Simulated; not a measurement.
Defect migration in MgF2 (Pnnm): F vacancy, charge state +1. Computed with PBE, PAW (plane waves to 420 eV).

72-site cell at the relaxed PBE lattice, the Γ point alone, smearing 0.01 eV, spin-restricted, no finite-size correction. Energies are static. The charge state is imposed; whether it is stable for some Fermi level was not computed. Forms of the defect that were not tried may lie lower.

The step: one F atom jumps into the vacancy from a nearby F site; the atom moves 2.69 Å along (0.47, -0.10, 0.47) of the unit cell; the moving atom starts with neighbours F at 2.55; Mg at 1.98, 2 Mg at 2.05 Å and ends with Mg at 1.98, Mg at 2.05, Mg at 2.09 Å. On the band's own sampling the forward barrier is 0.70 eV. Harmonic modes of the moving F atom alone, all others held, come from finite differences of 0.015 Å. The saddle point's order was not checked.

Task: Give the atom's modes at both geometries.

Result: start 5.9, 9.6, 11.7 THz; saddle point 2.1i, 7.8 and 12.4 THz.

Task: What attempt frequency and zero-point change of the barrier follow from these modes alone, and what classical rate at 700 K?

Result: ν = (5.9 × 9.6 × 11.7) / (7.8 × 12.4) ≈ 6.8 THz. The zero-point energy changes the barrier by h/2 × (20.2 − 27.1) THz = -0.014 eV. The classical rate is ν exp(−0.70/0.0603) ≈ 6e7 s⁻¹. One atom's modes give a rough prefactor, not that of the whole cell.
